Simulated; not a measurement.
Start of a relaxation of (MgS)6/(ZnSe)6 zinc blende (001) superlattice on Ge +1.0% (MgS held in this type, which need not be the stable form):

```xyz
24
Lattice="4.1184 0.0000 0.0000 0.0000 4.1184 0.0000 0.0000 0.0000 33.8550" Properties=species:S:1:pos:R:3 pbc="T T T"
Mg     0.0000     0.0000     0.0000
S      2.0592     0.0000     1.4021
Mg     2.0592     2.0592     2.8043
S      0.0000     2.0592     4.2064
Mg     0.0000     0.0000     5.6086
S      2.0592     0.0000     7.0107
Mg     2.0592     2.0592     8.4128
S      0.0000     2.0592     9.8150
Mg     0.0000     0.0000    11.2171
S      2.0592     0.0000    12.6193
Mg     2.0592     2.0592    14.0214
S      0.0000     2.0592    15.4235
Zn     0.0000     0.0000    16.8342
Se     2.0592     0.0000    18.2533
Zn     2.0592     2.0592    19.6724
Se     0.0000     2.0592    21.0915
Zn     0.0000     0.0000    22.5106
Se     2.0592     0.0000    23.9297
Zn     2.0592     2.0592    25.3488
Se     0.0000     2.0592    26.7680
Zn     0.0000     0.0000    28.1871
Se     2.0592     0.0000    29.6062
Zn     2.0592     2.0592    31.0253
Se     0.0000     2.0592    32.4444
```

The numbers are results of PBE (plane waves to 420 eV, PAW), not measurements. No spin–orbit coupling. Its k-point mesh 6×6×1, Fermi–Dirac width 0.01 eV.

Held fixed: cell quantities a, b, angles; free forces relaxed under 0.02 eV/Å.

Q: What does it relax into, and how much energy is released?

A: The energy falls by 0.112 eV, and the end has space group Pmm2, which the start had and the run cannot lower.

```xyz
24
Lattice="4.1184 0.0000 0.0000 0.0000 4.1184 0.0000 0.0000 0.0000 33.4405" Properties=species:S:1:pos:R:3 pbc="T T T"
Mg     0.0000     0.0000     0.1020
S      2.0592     0.0000     1.4866
Mg     2.0592     2.0592     2.8699
S      0.0000     2.0592     4.2463
Mg     0.0000     0.0000     5.6271
S      2.0592     0.0000     7.0044
Mg     2.0592     2.0592     8.3856
S      0.0000     2.0592     9.7632
Mg     0.0000     0.0000    11.1448
S      2.0592     0.0000    12.5225
Mg     2.0592     2.0592    13.9025
S      0.0000     2.0592    15.2758
Zn     0.0000     0.0000    16.5320
Se     2.0592     0.0000    17.9327
Zn     2.0592     2.0592    19.3377
Se     0.0000     2.0592    20.7435
Zn     0.0000     0.0000    22.1512
Se     2.0592     0.0000    23.5563
Zn     2.0592     2.0592    24.9640
Se     0.0000     2.0592    26.3692
Zn     0.0000     0.0000    27.7770
Se     2.0592     0.0000    29.1815
Zn     2.0592     2.0592    30.5897
Se     0.0000     2.0592    31.9940
```
